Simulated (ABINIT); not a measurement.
**ABINIT on ZrCd (P4/nmm, 4 atoms in the cell)**

A self-consistent loop that failed, and attempts to fix it. Method: DFT, PBEsol, plane waves, PAW (JTH v2.0 PBE PAW, files made for PBE).

Input:

```
# ZrCd, JTH v2.0 PBE PAW
pp_dirpath "./"
pseudos "Zr.GGA_PBE-JTH.xml, Cd.GGA_PBE-JTH.xml"
acell 3.0801990000 3.0801990000 9.0070850000 Angstrom
rprim
         1.0000000000    0.0000000000    0.0000000000
         0.0000000000    1.0000000000    0.0000000000
         0.0000000000    0.0000000000    1.0000000000
natom 4
ntypat 2
znucl 40 48
typat 1 1 2 2
xcart
         0.0000000000    1.5400995000    7.8680490309
         1.5400995000    0.0000000000    1.1390359691
         0.0000000000    1.5400995000    3.4332305894
         1.5400995000    0.0000000000    5.5738544106
      Angstrom
ecut 20 Ha
pawecutdg 40 Ha
pawxcdev 0
ixc -116133
occopt 3
tsmear 0.00367493
nband 31
kptopt 1
ngkpt 7 7 2
nshiftk 1
shiftk 0 0 0
nstep 50
toldfe 1.0e-09
prtwf 0
prtden 0
prtvol 1
```

The program printed (abridged):

```
--- !BeginCycle
solver: {iscf: 17, nstep: 50, nline: 4, wfoptalg: 10, }
tolerances: {toldfe: 1.00E-09, }
...

     iter   Etot(hartree)      deltaE(h)  residm     nres2
 ETOT  1  -189.75870390242    -1.898E+02 4.174E-01 1.281E+01
 ETOT  2  -190.24789163499    -4.892E-01 1.189E-01 4.851E+02
 ETOT  3  -190.39318251280    -1.453E-01 8.547E-02 3.147E+03
 ETOT  4  -190.25836014276     1.348E-01 5.558E-02 4.453E+03
 ETOT  5  -190.57635561504    -3.180E-01 3.552E-01 8.218E+03
   [... 41 lines left out ...]
 ETOT 47  -190.17674483845    -1.238E-05 4.410E-03 1.538E-02
 ETOT 48  -190.17675447968    -9.641E-06 1.159E-02 2.236E-03
 ETOT 49  -190.17676127027    -6.791E-06 1.337E-02 2.918E-04
 ETOT 50  -190.17676584201    -4.572E-06 9.021E-03 4.158E-04

 Cartesian components of stress tensor (hartree/bohr^3)
  sigma(1 1)=  8.56035094E-05  sigma(3 2)=  0.00000000E+00
  sigma(2 2)=  8.56035094E-05  sigma(3 1)=  0.00000000E+00
  sigma(3 3)=  1.35176840E-04  sigma(2 1)=  0.00000000E+00
 scprqt:  WARNING -
  nstep=   50 was not enough SCF cycles to converge;
  maximum energy difference=  4.572E-06 exceeds toldfe=  1.000E-09

 ----iterations are completed or convergence reached----

 reduced coordinates (array xred) for    4 atoms
       0.000000000000      0.500000000000      0.873540000000
       0.500000000000      0.000000000000      0.126460000000
       0.000000000000      0.500000000000      0.381169999994
   [... lines left out ...]
              =  3.080199000000  3.080199000000  9.007085000000 angstroms
 Fermi (or HOMO) energy (hartree) =   0.34742   Average Vxc (hartree)=  -0.41245
 Eigenvalues (hartree) for nkpt=  20  k points:
 prteigrs : prtvol=0 or 1, do not print more k-points.

--- !EnergyTerms
kinetic             :  5.26919792848604E+01
hartree             :  3.23096467354823E+01
xc                  : -2.11588114974125E+01
Ewald energy        : -1.58516089254818E+02
psp_core            :  6.89735951060896E+00
local_psp           : -1.25886135150028E+02
internal            : -1.90160710081236E+02
'-kT*entropy'       : -5.62779143009079E-03
total_energy        : -1.90166337872666E+02
total_energy_eV     : -5.17468921710357E+03
...

-Cartesian components of stress tensor (GPa)         [Pressure= -3.0047E+00 GPa]
- sigma(1 1)=  2.51854178E+00  sigma(3 2)=  0.00000000E+00
- sigma(2 2)=  2.51854178E+00  sigma(3 1)=  0.00000000E+00
- sigma(3 3)=  3.97703926E+00  sigma(2 1)=  0.00000000E+00

 Calculation completed.
```

### Question
Which changes of the SCF settings fix it?

### Answer
This is not unique; one that fits is Convergence came with: tsmear: 0.00367493 Ha → 0.0110248 Ha; nstep: 50 → 200. The energies are free energies, which include the smearing's entropy term. The converged runs differ by 126.6 meV/atom mainly because the wider smearing makes that term larger, so this difference is no sign of two electronic states.

```json
[
 {"change": "npulayit: default → 2", "ending": "not converged", "iterations": "50", "energy (eV/atom)": "–", "net moment (μB/atom)": "–"},
 {"change": "tsmear: 0.00367493 Ha → 0.0110248 Ha", "ending": "converged", "iterations": "41", "energy (eV/atom)": "-1293.8702", "net moment (μB/atom)": "–"},
 {"change": "nstep: 50 → 200", "ending": "converged", "iterations": "76", "energy (eV/atom)": "-1293.7436", "net moment (μB/atom)": "–"},
 {"change": "diemix: default → 0.4", "ending": "not converged", "iterations": "50", "energy (eV/atom)": "–", "net moment (μB/atom)": "–"},
 {"change": "tsmear: 0.00367493 Ha → 0.00734986 Ha", "ending": "not converged", "iterations": "50", "energy (eV/atom)": "–", "net moment (μB/atom)": "–"}
]
```

The starting cell comes from a database of computed structures (which also holds hypothetical and non-ambient phases and stackings), without a prior relaxation at this level. Its lattice was rescaled by a random factor within 2.5 % of one.
